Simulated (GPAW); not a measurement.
## GPAW run on ZnSnP2 (I-42d, 8 atoms in the cell): self-consistent single point

Computed with PBE, GPAW PAW datasets PBE (gpaw-data 1.0.1) (plane waves; GPAW 25.7.0).

Input:

```python
from ase import Atoms
from ase.units import GPa
from gpaw import GPAW

atoms = Atoms(['Zn', 'Zn', 'Sn', 'Sn', 'P', 'P', 'P', 'P'],
              cell=[[-2.852552, 2.852552, 5.719924],
                    [2.852552, -2.852552, 5.719924],
                    [2.852552, 2.852552, -5.719924]],
              scaled_positions=[[0.750000, 0.250000, 0.500000],
                                [0.000000, 0.000000, 0.000000],
                                [0.250000, 0.750000, 0.500000],
                                [0.500000, 0.500000, 0.000000],
                                [0.375000, 0.353620, 0.478620],
                                [0.646380, 0.125000, 0.021380],
                                [0.875000, 0.896380, 0.521380],
                                [0.103620, 0.625000, 0.978620]],
              pbc=True)

calc = GPAW(mode={'name': 'pw', 'ecut': 850},
            xc='PBE',
            kpts={'size': (4, 4, 4), 'gamma': True},
            occupations={'name': 'fermi-dirac', 'width': 0.0},
            nbands=-4,
            convergence={'forces': 0.001, 'bands': -2},
            symmetry={'symmorphic': False, 'tolerance': 0.0005},
            maxiter=100,
            txt='-')

atoms.calc = calc

energy = atoms.get_potential_energy()
print('Energy (eV):', round(energy, 6))
forces = atoms.get_forces()
print('Forces (eV/Ang):')
print(forces.round(5))
stress = atoms.get_stress()
print('Stress (GPa, Voigt):', (stress / GPa).round(4))
```

Output (repeated stretches shortened):

```
Input parameters:
  convergence: {bands: -2,
                forces: 0.001}
  kpts: {gamma: True,
         size: (4, 4, 4)}
  maxiter: 100
  mode: {ecut: 850,
         name: pw}
  nbands: -4
  occupations: {name: fermi-dirac,
                width: 0.0}
  symmetry: {symmorphic: False,
             tolerance: 0.0005}
  xc: PBE

species:
  Zn:
    name: Zinc
    Z: 30.0
    valence: 12
    core: 18
    charge: 0.0
    file: Zn.PBE.gz

    # Using partial waves for Zn as LCAO basis

  Sn:
    name: Tin
    Z: 50.0
    valence: 14
    core: 36
    charge: 0.0
    file: Sn.PBE.gz

    # Using partial waves for Sn as LCAO basis

  P:
    name: Phosphorus
    Z: 15.0
    valence: 5
    core: 10
    charge: 0.0
    file: P.PBE.gz

    # Using partial waves for P as LCAO basis

Reference energy: -470955.694555  # eV

Spin-paired calculation

Convergence criteria:
 Maximum [total energy] change in last 3 cyles: 0.0005 eV / valence electron
 Maximum integral of absolute [dens]ity change: 0.0001 electrons / valence electron
 Maximum integral of absolute [eigenst]ate change: 4e-08 eV^2 / valence electron
 Maximum change in the atomic [forces] across last 2 cycles: 0.001 eV/Ang OR
Maximum error relative to the maximum force is below inf
 Maximum number of scf [iter]ations: 100

Symmetries present (total): 8
Symmetries with fractional translations: 4
64 k-points: 4 x 4 x 4 Monkhorst-Pack grid + [1/8,1/8,1/8]
13 k-points in the irreducible part of the Brillouin zone
       k-points in crystal coordinates                weights
   0:     0.00000000    0.00000000    0.00000000          1/64
   1:     0.25000000   -0.25000000    0.00000000          4/64
   2:     0.25000000   -0.25000000    0.25000000          4/64
   [... 7 lines left out ...]
          ...
  12:     0.50000000    0.50000000    0.50000000          1/64

Wave functions: Plane wave expansion
  Cutoff energy: 850.000 eV
  Number of coefficients (min, max): 10432, 10502
  Pulay-stress correction: 0.000000 eV/Ang^3 (de/decut=0.000000)

Occupation numbers: # Zero width

Eigensolver

Densities:
  Coarse grid: 48*48*48 grid
  Fine grid: 96*96*96 grid
  Total Charge: 0.000000

Density mixing:
  Method: separate
  Backend: pulay
  Linear mixing parameter: 0.05
  old densities: 5
  Damping of long wavelength oscillations: 50

Hamiltonian:
  XC and Coulomb potentials evaluated on a 96*96*96 grid
  External potential:
    NoExternalPotential

XC parameters: PBE with 2 nearest neighbor stencil

Number of atoms: 8
Number of atomic orbitals: 52
Number of bands in calculation: 40
Number of valence electrons: 72
Bands to converge: 38

Density initialized from atomic densities
  40 bands from LCAO basis set

Atomic positions and initial magnetic moments

Positions:
   0 Zn    -0.000000    2.852552    2.859962    ( 0.0000,  0.0000,  0.0000)
   1 Zn     0.000000    0.000000    0.000000    ( 0.0000,  0.0000,  0.0000)
   2 Sn     2.852552    0.000000    2.859962    ( 0.0000,  0.0000,  0.0000)
   3 Sn     0.000000    0.000000    5.719924    ( 0.0000,  0.0000,  0.0000)
   4 P      1.304301    1.426276    1.429981    ( 0.0000,  0.0000,  0.0000)
   5 P     -1.426276    1.548251    4.289943    ( 0.0000,  0.0000,  0.0000)
   6 P      1.548251    1.426276    7.149905    ( 0.0000,  0.0000,  0.0000)
   7 P      4.278828    1.304301   -1.429981    ( 0.0000,  0.0000,  0.0000)

Unit cell:
           periodic     x           y           z      points  spacing
  1. axis:    yes   -2.852552    2.852552    5.719924    48     0.1064
  2. axis:    yes    2.852552   -2.852552    5.719924    48     0.1064
  3. axis:    yes    2.852552    2.852552   -5.719924    48     0.0840

  Lengths:   6.999403   6.999403   6.999403
  Angles:  131.898933 131.898933  70.388698

Effective grid spacing dv^(1/3) = 0.1190

     iter     time        total  log10-change:
                         energy   eigst   dens  force
iter:   1 --:--:--   -34.181369   +0.56
iter:   2 --:--:--   -34.316189   +0.10  -1.16
iter:   3 --:--:--   -33.759720   -0.93  -1.18
iter:   4 --:--:--   -33.618459   -1.32  -1.34
iter:   5 --:--:--   -33.649990   -1.54  -1.54
iter:   6 --:--:--   -33.616264c  -2.28  -2.08
iter:   7 --:--:--   -33.629383c  -2.68  -2.33
iter:   8 --:--:--   -33.615088c  -2.65  -2.15
iter:   9 --:--:--   -33.611790c  -2.84  -2.54
iter:  10 --:--:--   -33.610954c  -3.63  -3.11
iter:  11 --:--:--   -33.609544c  -3.88  -3.19
iter:  12 --:--:--   -33.609616c  -3.54  -3.28
iter:  13 --:--:--   -33.609548c  -4.26  -3.59
iter:  14 --:--:--   -33.609204c  -4.49  -3.34
iter:  15 --:--:--   -33.609178c  -4.90  -3.70
iter:  16 --:--:--   -33.609162c  -5.11  -3.77
iter:  17 --:--:--   -33.609188c  -5.48  -4.01c
iter:  18 --:--:--   -33.609166c  -5.55  -3.80
iter:  19 --:--:--   -33.609180c  -5.27  -3.91
iter:  20 --:--:--   -33.609183c  -5.97  -4.27c
iter:  21 --:--:--   -33.609185c  -6.31  -4.23c
iter:  22 --:--:--   -33.609162c  -5.89  -4.19c
iter:  23 --:--:--   -33.609160c  -6.42  -4.39c
iter:  24 --:--:--   -33.609159c  -6.98  -4.48c
iter:  25 --:--:--   -33.609158c  -7.18  -4.51c
iter:  26 --:--:--   -33.609159c  -7.56c -4.69c
iter:  27 --:--:--   -33.609158c  -7.77c -4.73c -3.20c

Converged after 27 iterations.

Dipole moment: (2.199298, -2.199298, -0.000000) |e|*Ang

Energy contributions relative to reference atoms: (reference = -470955.694555)

Kinetic:        +35.378212
Potential:      -31.840678
External:        +0.000000
XC:             -36.975172
Entropy (-ST):   +0.000000
Local:           -0.171519
SIC:             +0.000000
--------------------------
Free energy:    -33.609158
Extrapolated:   -33.609158

Showing only first 2 kpts
 Kpt  Band  Eigenvalues  Occupancy
  0    34      4.71907    2.00000
  0    35      4.71907    2.00000
  0    36      5.40495    0.00000
  0    37      6.19048    0.00000

  1    34      3.59336    2.00000
  1    35      4.49930    2.00000
  1    36      6.54091    0.00000
  1    37      6.61829    0.00000

Fermi level: 5.06201

Gap: 0.686 eV
Transition (v -> c):
  (s=0, k=0, n=35, [0.00, 0.00, 0.00]) -> (s=0, k=0, n=36, [0.00, 0.00, 0.00])
No difference between direct/indirect transitions
Energy (eV): -33.609158

Forces in eV/Ang:
  0 Zn    0.00000    0.00000    0.00000
  1 Zn    0.00000    0.00000    0.00000
  2 Sn    0.00000    0.00000    0.00000
  3 Sn    0.00000    0.00000    0.00000
  4 P    -0.00787   -0.00000    0.00000
  5 P     0.00000    0.00787    0.00000
  6 P     0.00787    0.00000    0.00000
  7 P     0.00000   -0.00787    0.00000

Stress tensor:
     0.000761     0.000000     0.000000
     0.000000     0.000761     0.000000
     0.000000     0.000000     0.000952
Stress (GPa, Voigt): [0.122  0.122  0.1526 0.     0.     0.    ]
```

The run converged in 27 iterations. GPAW prints stress with tension positive.

The starting cell comes from a database of computed structures (which also holds hypothetical and non-ambient phases and stackings), without a prior relaxation at this level. Its lattice was rescaled by a random factor within 2.5 % of one.

Cost on one core of a shared machine: roughly 5 min.
